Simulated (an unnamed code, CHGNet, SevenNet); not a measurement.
## ZnCl2 (I-42d, No. 122): properties by level of theory

| level (code) | equilibrium lattice constant a (Å) | c axis length (Å) |
|---|---|---|
| CHGNet 0.3.0 | ___ | ___ |
| SevenNet-0 | ___ | 9.763 |
| SevenNet-l3i5 | ___ | 9.739 |
| PBE (unnamed code) | ___ | 10.037 |
| PBEsol (unnamed code) | 5.594 | 9.948 |
| PBE-D3(BJ) (unnamed code) | 5.356 | ___ |

### Question
Fill in the missing entries.

### Answer

- CHGNet 0.3.0, equilibrium lattice constant a (Å): 5.810
- CHGNet 0.3.0, c axis length (Å): 10.462
- SevenNet-0, equilibrium lattice constant a (Å): 6.132
- SevenNet-l3i5, equilibrium lattice constant a (Å): 6.099
- PBE (unnamed code), equilibrium lattice constant a (Å): 5.897
- PBE-D3(BJ) (unnamed code), c axis length (Å): 10.333

The unnamed code's density-functional and Hartree–Fock values are scalar-relativistic unless marked +SOC, with PAW data made under PBE.

Computed values are for the static lattice.
